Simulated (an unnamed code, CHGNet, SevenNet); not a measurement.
**Lattice parameter c of ZrH2 (I4/mmm, No. 139) at several levels of theory**

No measured value is used here.

| level (code) | value (Å) |
|---|---|
| CHGNet-r²SCAN | 4.473 |
| SevenNet-0 | 4.400 |
| SevenNet-l3i5 | 4.428 |
| LDA (unnamed code) | 4.308 |
| PBE-D3(BJ) (unnamed code) | ? |
| r²SCAN+rVV10 (unnamed code) | ? |

### Question
Some entries are withheld; supply them.

### Answer

- PBE-D3(BJ) (unnamed code), value (Å): 4.335
- r²SCAN+rVV10 (unnamed code), value (Å): 4.416

CHGNet-r²SCAN, SevenNet-0, SevenNet-l3i5, LDA, PBE-D3(BJ), r²SCAN+rVV10: the relaxation could not lower the start's symmetry, so the cell can be a saddle point above a distorted one. Cutoffs differ between the levels. The unnamed code's density-functional and Hartree–Fock values are scalar-relativistic unless marked +SOC, with PAW data made under PBE.

Machine-learned potentials (CHGNet-r²SCAN, SevenNet-0, SevenNet-l3i5) are trained on DFT data: a solid inside that data is no test of them.
